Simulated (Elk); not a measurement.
Band structure of PdIn (P1, 2 atoms in the cell).

```
CELL_PARAMETERS angstrom
      3.25000     0.00000     0.00000
      0.00000     3.25000     0.00000
      0.00000     0.00000     3.25000
ATOMIC_POSITIONS crystal
  In 0.50130 0.49836 0.49347
  Pd 0.99870 0.00164 0.00653
```

Level of theory: PBE, all-electron FP-LAPW, Elk's shipped species files, LAPW+lo basis (Elk).

Settings: xctype = 20; rgkmax = 7.5; stype = 0; swidth = 0.00499791 Ha; ngridk = 8 8 8; gmaxvr = 14 1/bohr; nxoapwlo = 1; rmtscf = 0.95.

The starting cell has typed, rounded lattice constants, without a prior relaxation at this level. Its atoms were displaced at random from the sites of space group no. 221. Spin polarisation is off. Values depend on the basis (sphere radii, cutoffs, local orbitals), which need not be converged.

Levels in eV from the Fermi level, bands 15 to 22:
```json
[
 {"point": "Γ", "15": "-3.85", "16": "-2.23", "17": "-2.23", "18": "-2.23", "19": "4.33", "20": "4.33", "21": "4.34", "22": "9.77"},
 {"point": "X", "15": "-3.84", "16": "-3.27", "17": "-3.27", "18": "-2.33", "19": "-1.06", "20": "9.72", "21": "9.84", "22": "10.13"},
 {"point": "M", "15": "-2.68", "16": "-2.68", "17": "-2.32", "18": "-2.32", "19": "-1.66", "20": "1.66", "21": "2.58", "22": "9.73"},
 {"point": "R", "15": "-4.93", "16": "-1.63", "17": "-1.63", "18": "0.13", "19": "3.82", "20": "3.82", "21": "3.85", "22": "4.57"}
]
```

Bands cross the Fermi level along this path, so the cell is metallic at this level.
